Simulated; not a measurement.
## Stackings of In-slab on GaN-ML

Shifts are of the upper layer in fractions of its own cell; each row is held in its registry by symmetry or ends near it. The vacuum step is the top level less the bottom one. Sheets (the planes next to the gap being Ga/N below and In above; GaN-ML a predicted or substrate-bound sheet, here free; layers strained to one cell).

Methods: PBE+D3(BJ) (plane waves to 420 eV, PAW); PBE (plane waves to 420 eV, PAW); r2SCAN (plane waves to 500 eV, PAW). Geometries and values that name no level are of the first. Spin–orbit coupling is left out. A dipole correction is on.

```csv
registry and contact,space group,spacing (Å),energy over the lowest (meV/Å²),vacuum step (eV)
"antiparallel, no shift, started at 3.1 Å; facing atoms over hollows or bridges",P3m1,3.30,3.8,-0.10
"antiparallel, shifted by (1/3,2/3), started at 3.1 Å; facing In atop Ga",P3m1,3.38,5.4,-0.23
"antiparallel, shifted by (2/3,1/3), started at 3.1 Å; facing In atop N",P3m1,3.17,0.3,+0.24
"parallel, no shift, started at 3.1 Å; facing atoms over hollows or bridges",P3m1,3.35,5.1,-0.08
"parallel, shifted by (1/3,2/3), started at 3.1 Å; facing In atop Ga",P3m1,3.35,4.3,-0.24
"parallel, shifted by (2/3,1/3), started at 3.1 Å; facing In atop N",P3m1,3.15,0.0,+0.20
```
